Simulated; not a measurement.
Substrate model: beta-cristobalite SiO2(100) with geminal silanols, 2x2 cell, lowest Si atoms H-capped and held; cell 10.3 x 10.3 Å; in-plane lattice constant set by hand; about 5 Å thick over the host's atoms, 20 atoms held. Level of theory: PBE-D3(BJ) (plane waves to 420 eV, PAW). k mesh 1 x 1 x 1. The slab states were run without spin polarisation. Results hold for this slab, coverage and mesh. All energies are electronic energies at 0 K, without vibrations. Each state was relaxed from one prepared geometry.

One H2O a cell is brought to the surface left by an earlier step (GeH4 exchanges a ligand with a surface O-H group and H2 forms), after H2 has left. Relaxed result near the molecule:

```
atom    x (Å)   y (Å)  z (Å)
------  -----  ------  -----
Si(3)   5.272   5.543  5.724
O(15)   0.589   6.771  4.831
O(19)   5.686   6.910  4.935
O(36)   1.530  10.381  6.599
H(37)   1.477  10.055  7.517
H(41)   2.315   5.200  6.493
O(44)   4.071  11.019  6.796
H(45)   3.124  10.878  6.511
O(46)   6.639  10.327  6.603
H(47)   6.593   9.476  7.067
O(50)   4.013   5.795  6.716
Ge(a0)  3.643   7.299  7.726
H(a2)   3.123   6.727  9.040
H(a3)   2.652   8.049  6.849
H(a4)   5.015   7.988  7.865
O(b0)   2.965   9.721  8.954
H(b1)   3.551  10.307  8.417
H(b2)   3.032  10.033  9.869
```

**Question.** What is the adsorption energy against the free H2O and the slab before, and how much of it is dispersion?

**Answer.** -0.55 eV (negative: bound); the D3 term gives -0.14 eV of it. Its closest contacts to the rest of the cell: H(b1)...O(44) 1.85 Å, H(b1)...H(45) 2.04 Å, O(b0)...H(37) 2.10 Å.

The cristobalite slab is an idealised model of a hydroxylated silica surface, not a relaxed bulk phase.
